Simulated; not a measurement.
Worked example: relaxation of the atoms of InAgSe2 (chalcopyrite, I-42d, lowered to P1 by random displacements; 8 atoms in the cell).

Level of theory: PBE (plane waves, PAW).

The change in words: atoms moved at random; relax: default → atoms; relax.f_tol: default → 0.005 eV/Å. Reference geometry:
```yaml
crystal:
  lattice:
    - [-3.02184, 3.02184, 5.87317]
    - [3.02184, -3.02184, 5.87317]
    - [3.02184, 3.02184, -5.87317]
  atoms:
    - { symbol: In, position: [0.25000, 0.75000, 0.50000] }
    - { symbol: In, position: [0.50000, 0.50000, 0.00000] }
    - { symbol: Ag, position: [0.00000, 0.00000, 0.00000] }
    - { symbol: Ag, position: [0.75000, 0.25000, 0.50000] }
    - { symbol: Se, position: [0.61885, 0.62500, 0.49385] }
    - { symbol: Se, position: [0.37500, 0.86885, 0.99385] }
    - { symbol: Se, position: [0.13115, 0.12500, 0.50615] }
    - { symbol: Se, position: [0.87500, 0.38115, 0.00615] }
```

Reference input (self-consistent single point, DFT, PBE, plane waves, default PAW files): basis.ecutwfc = 420 eV; kpoints.mp_grid.grid = 4 4 4; hamiltonian.xc = pbe; hamiltonian.pseudopotentials = {kind: paw} (the program's default PAW files); scf.occupations.method = cold; scf.occupations.width = 0.05 eV. This run's input differs from it in these lines:

Input:
```diff
@@ -6,10 +6,10 @@
   atoms:
-    - { symbol: In, position: [0.25000000, 0.75000000, 0.50000000] }
-    - { symbol: In, position: [0.50000000, 0.50000000, 0.00000000] }
-    - { symbol: Ag, position: [0.00000000, 0.00000000, 0.00000000] }
-    - { symbol: Ag, position: [0.75000000, 0.25000000, 0.50000000] }
-    - { symbol: Se, position: [0.61885000, 0.62500000, 0.49385000] }
-    - { symbol: Se, position: [0.37500000, 0.86885000, 0.99385000] }
-    - { symbol: Se, position: [0.13115000, 0.12500000, 0.50615000] }
-    - { symbol: Se, position: [0.87500000, 0.38115000, 0.00615000] }
+    - { symbol: In, position: [0.26715100, 0.74765500, 0.50071000] }
+    - { symbol: In, position: [0.49086000, 0.48839700, -0.01533300] }
+    - { symbol: Ag, position: [-0.00316900, 0.00036300, 0.00667800] }
+    - { symbol: Ag, position: [0.75404600, 0.23972400, 0.49247900] }
+    - { symbol: Se, position: [0.60356900, 0.63181600, 0.48820400] }
+    - { symbol: Se, position: [0.38602400, 0.89068100, 1.01895600] }
+    - { symbol: Se, position: [0.12553300, 0.12295600, 0.50535300] }
+    - { symbol: Se, position: [0.87598600, 0.37840900, 0.00295100] }
 basis:
@@ -23,2 +23,4 @@
   occupations: { method: cold, width: 0.05 }
+relax:
+  f_tol: 0.005
 output:
```

The program printed (abridged):

```
   [... SCF lines of the steps left out ...]
relax step   1: F+E_penalty+E_count = -48255.92833337 eV  Δ(F+E_penalty+E_count) = +0.000e0 eV  max|allowed force component| = 1.749e0 eV/Å  Δτ_max = 0.0000 Å  (6 SCF iters, dr2 threshold 6.25e-7 eV, accepted)
relax step   2: F+E_penalty+E_count = -48256.22335572 eV  Δ(F+E_penalty+E_count) = -2.950e-1 eV  max|allowed force component| = 6.440e-1 eV/Å  Δτ_max = 0.1759 Å  (6 SCF iters, dr2 threshold 1.00e-4 eV, accepted)
   [... lines left out ...]
relax step  13: F+E_penalty+E_count = -48256.29391957 eV  Δ(F+E_penalty+E_count) = -8.573e-8 eV  max|allowed force component| = 1.337e-3 eV/Å  Δτ_max = 0.0000 Å  (3 SCF iters, accepted)
relax step  14: F+E_penalty+E_count = -48256.29392009 eV  Δ(F+E_penalty+E_count) = -5.221e-7 eV  max|allowed force component| = 3.257e-3 eV/Å  Δτ_max = 0.0145 Å  (7 SCF iters, accepted)
relax step  15: F+E_penalty+E_count = -48256.29393259 eV  Δ(F+E_penalty+E_count) = -1.250e-5 eV  max|allowed force component| = 2.122e-3 eV/Å  Δτ_max = 0.0070 Å  (6 SCF iters, accepted)
Stability not checked (fill_not_monotonic)
Free energy (F): -48256.293933 eV
Internal energy: -48256.293771 eV  (E = F + TS)
E sigma→0 (E₀):  -48256.293879 eV
Entropy (-TS):   -0.000161 eV (-0.020 meV/atom)
Fermi energy:    8.090402 eV
--- Forces (eV/Å), atoms counted from 1 ---
  atom   1  In    -0.00005571    -0.00062449    -0.00152205
  atom   2  In    -0.00014008    -0.00075463     0.00038434
  atom   3  Ag    -0.00053392    -0.00033427     0.00045405
  atom   4  Ag     0.00024213     0.00062322     0.00100580
  atom   5  Se    -0.00056347     0.00205199    -0.00008805
  atom   6  Se    -0.00178784    -0.00090153    -0.00040366
   [... lines left out ...]
    - { symbol: Se, position: [0.6421369248512377, 0.6216648546969841, 0.5162808697023581] }
    - { symbol: Se, position: [0.3482226726410044, 0.868061527360128, 0.9855692795898987] }
    - { symbol: Se, position: [0.14694785297113405, 0.12406379792849544, 0.5178387246268492] }
    - { symbol: Se, position: [0.8674393216530445, 0.38737964920151996, -0.01510389793726205] }
```

The run converged, but on a distorted structure: the atoms did not return to the ideal chalcopyrite sites. Whether it is a true minimum was not checked. 

Summary of the result:
```
Item                                                     Result
-----------------------------------------------  --------------
Free energy E − TS (on the zero of these files)  -48256.2939 eV
Pressure                                               3.74 GPa
Largest force (vector length)                        0.002 eV/Å
Relaxation steps                                             15
```

The starting cell comes from a database of computed structures (which also holds hypothetical and non-ambient phases and stackings), without a prior relaxation at this level. Its lattice was rescaled by a random factor within 2.5 % of one. For this run, on top of that: atoms moved at random. The program's pressure includes its estimate of the finite-basis (Pulay) stress. A gap is left out here, as mesh or smearing make it unsure.

Cost on one core of a shared machine: roughly 10 min.
